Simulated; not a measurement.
A bare Mo wire along [111], 7 atoms a period, stretched and compressed along its axis from its relaxed period of 2.664 Å, atoms relaxed at each length.

Computed with PBE (plane waves to 420 eV, PAW). Mesh 1×1×22. No spin polarisation, so a magnetic state wasn't tested. It repeats along c; a and b span vacuum. An idealised model, cut from the bulk lattice. Only distortions within the start's symmetry and period were free. Values not marked SOC lack spin–orbit coupling. Buckling under compression is shut out by symmetry and the short period. Energies are free energies at a Fermi–Dirac width of 0.05 eV, from the unstrained cell.

| strain (%) | energy (meV a period) | axial force (nN) |
|---|---|---|
| -3.0 | +85 | -3.63 |
| -1.5 | +20 | -1.68 |
| 0.0 | 0 | +0.01 |
| +1.5 | +18 | +1.34 |
| +3.0 | +67 | +2.52 |
| +6.0 | +242 | +4.42 |

The slope of the force at zero strain is 100 nN.
